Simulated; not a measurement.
Consider this model of amorphous indium oxide (In24O35).

```
In24O35
1.0
    9.70938     0.00000     0.00000
    0.00000     9.70938     0.00000
    0.00000     0.00000     9.70938
In O
24 35
Cartesian
  2.84999   2.69692   8.80327
  3.43017   1.64855   2.59157
  8.70523   5.75563   3.05013
  0.56172   7.22612   5.95670
  3.64002   5.46648   6.64277
  7.29659   4.27869   0.21455
  0.08569   1.71560   0.38338
  9.20482   3.60748   6.79814
  0.97555   5.47232   9.55447
  5.36171   5.05651   2.98812
  1.68148   0.77822   5.97447
  7.38018   1.91733   2.64531
  4.60079   8.77918   6.97033
  1.81044   4.02799   4.12953
  5.95058   8.48754   3.11091
  0.13998   9.63133   3.32610
  7.51867   9.69389   5.89121
  4.68191   7.06624   0.20350
  6.90686   6.04474   6.21459
  8.31600   7.82156   9.20803
  5.76515   0.69277   9.65491
  1.84766   8.75592   8.88818
  6.06218   2.81055   6.99788
  2.24859   6.86060   2.75606
  3.75168   3.61638   3.34956
  2.22590   1.98303   0.93730
  6.50737   8.37626   0.61692
  2.29417   5.96967   5.07039
  5.57322   8.98561   5.13658
  2.57173   4.68153   8.24137
  5.35233   0.88345   2.15873
  5.48356   5.21918   0.81525
  6.82773   6.51589   3.87343
  0.38649   7.54245   3.47333
  4.99164   6.76522   7.59526
  4.90855   2.56455   8.77122
  5.32678   4.50198   5.74948
  7.35152   4.43411   7.75357
  7.67451   0.00185   3.56740
  8.65409   5.98450   0.71058
  0.05864   3.57847   8.96420
  9.65248   9.32940   5.56273
  0.03344   9.27346   0.29244
  7.27555   4.02466   2.61080
  4.00753   9.03864   9.14152
  2.38108   6.97818   0.58538
  1.25919   2.89736   5.76053
  7.74611   7.79985   7.08032
  4.34404   7.08642   2.59347
  7.80290   2.18379   5.94313
  1.59294   1.14373   8.07793
  9.51809   1.82613   2.51649
  9.00885   5.43573   5.48777
  2.48213   8.57586   6.67757
  7.50426   2.06129   0.43079
  1.00422   5.03449   2.48251
  0.52057   7.08936   8.14333
  6.11640   0.55828   7.49535
  2.21938   0.50856   3.88539
```

Level of theory: PBE, scalar-relativistic without spin-orbit coupling (plane waves to 420 eV, PAW). Neutral PBE cell, which sets geometry, pressure and energy: sampling: a 2×2×2 Γ-centred mesh; Fermi-Dirac width 0.02 eV; no spin polarisation. The usual formal charges leave 2 electrons over, so the level spacing at the Fermi energy parts defect or band states and needn't be the band gap.

Preparation: random packing, a CHGNet melt and quench, and a DFT relaxation. O atoms were pushed apart under 1.9 Å during the dynamics, to hinder bonds among them. It is the lowest in DFT energy of 2 quenches. It is a model cell: composition and starting density were chosen by hand, and all elements were melted together. No dispersion term was used. Its density was set to 6.015 g/cm³ and stayed there. The simulated quench (nominally 53 K/ps over its main leg) is rapid and tends to freeze in more defects than a deposited or slowly cooled glass has. One small periodic cell is one sample of the glass; other quenches scatter about these values. The volume was held where the preparation left it.

Give the pressure, the energy against reference phases and the spacing of the highest filled and lowest empty levels.


- Pressure on a 2×2×2 Γ-centred mesh = -34.7 kbar
- Largest force and stress component on that mesh (the relaxation ran on the zone centre alone) = 0.09 eV/Å and 4.9 GPa
- Energy relative to bixbyite In2O3 + tetragonal indium (lowest mix at this level among the phases computed, not always the ambient ones) = 0.153 eV/atom
- Level spacing at the Fermi energy on a 2×2×2 Γ-centred mesh (PBE) = within the smearing (under twice its width)

At PBE and the zone centre, how localised are the states just below and above the Fermi level (participation number: the atoms over which a state spreads)?

The highest filled state is spread over 53.7 atoms' worth, largest on O52, with weights by element (charge in smoothed Voronoi cells) O 0.57, In 0.43. The lowest empty state is spread over 36.2 atoms' worth, largest on In23, with weights by element (charge in smoothed Voronoi cells) O 0.60, In 0.40.

The spare electrons fill defect levels or the bottom of the conduction band, and on the 2×2×2 mesh the levels at the Fermi energy are partly filled. At the zone centre alone, 2.78 eV part the highest filled level from the lowest empty one.

Bonds are counted up to In-In 3.12 Å, In-O 2.88 Å, O-O 1.58 Å. Two cations that share two anions don't count as bonded, nor two that share one unless they lie closer than In-In 3.04 Å.
